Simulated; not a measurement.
Base system: NbAgO$_{3}$ in the cubic perovskite structure (space group Pm-3m, No. 221; a = 3.9502 Å; a cell from a computed database, its experimental status unchecked).

The change: a negative pressure, −2 GPa.

Levels (PAW, earlier PAW set): PBEsol (420 eV, without spin-orbit coupling); PBEsol+SOC (420 eV, noncollinear with spin-orbit coupling).

The geometry is relaxed with PBEsol.

| Quantity | Result |
|---|---|
| PBEsol lowest conduction level above the VBM at special points | X 1.39 eV; Γ 1.57 eV; R 3.34 eV; M 4.05 eV |
| PBEsol smallest direct gap | 1.57 eV |
| PBEsol pressure | -2.00 GPa |

Predict the lowest conduction level above the VBM at special points, smallest direct gap and pressure from PBEsol+SOC.

The lowest conduction level above the VBM at special points changes from X 1.39 eV; Γ 1.57 eV; R 3.34 eV; M 4.05 eV to X 1.38 eV; Γ 1.50 eV; R 3.32 eV; M 4.00 eV; the smallest direct gap drops by 0.117 eV (1.57 eV → 1.46 eV); the pressure is nearly the same (-2.00 GPa against -2.02 GPa).

Single points use the geometry relaxed with PBEsol. Differences between runs with and without spin-orbit coupling are approximate. Load acts through the strain it causes; cell and atoms are relaxed under it. Whether these cells are dynamically stable was not tested. Many cubic perovskites are stable only at high temperature; tilts and polar distortions were not tested.
